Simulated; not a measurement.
A computed series for CrGe: pressure series

Take CrGe (space group P2_13, No. 198; a = 4.7002 Å; ferromagnetic; a cell from a computed database, its experimental status unchecked) as the base.

Cell and atoms are relaxed at each pressure.

Computed with PBEsol (PAW, spin-orbit coupling left out).

Notes on the quantities. enthalpy: H = E + PV relative to the base's energy.

| change | largest site moment | density | enthalpy |
|---|---|---|---|
| base | 0.69 μB | 7.97 g/cm³ | – |
| pressure −2 GPa | 0.74 μB | 7.88 g/cm³ | -0.16 eV/atom |
| pressure −1 GPa | 0.72 μB | ? | -0.08 eV/atom |
| pressure 0.3 GPa | 0.69 μB | 7.99 g/cm³ | +0.02 eV/atom |
| pressure 0.7 GPa | 0.68 μB | 8.00 g/cm³ | +0.06 eV/atom |
| pressure 1.5 GPa | 0.66 μB | 8.04 g/cm³ | +0.12 eV/atom |
| pressure 3 GPa | 0.62 μB | 8.11 g/cm³ | +0.24 eV/atom |
| pressure 5 GPa | 0.57 μB | 8.19 g/cm³ | +0.40 eV/atom |
| pressure 7.5 GPa | ? | 8.29 g/cm³ | +0.60 eV/atom |
| pressure 10 GPa | 0.44 μB | 8.39 g/cm³ | +0.79 eV/atom |

Problem. Some entries are withheld; estimate them.

Solution. 
- pressure −1 GPa, density: 7.93 g/cm³
- pressure 7.5 GPa, largest site moment: 0.50 μB

The magnetic state is the one reached from the starting moments; the real material's order can differ, and small cells can't hold many antiferromagnetic ones. Load acts through the strain it causes; cell and atoms are relaxed under it. Whether these cells are dynamically stable was not tested. Competing high-pressure phases were not computed.
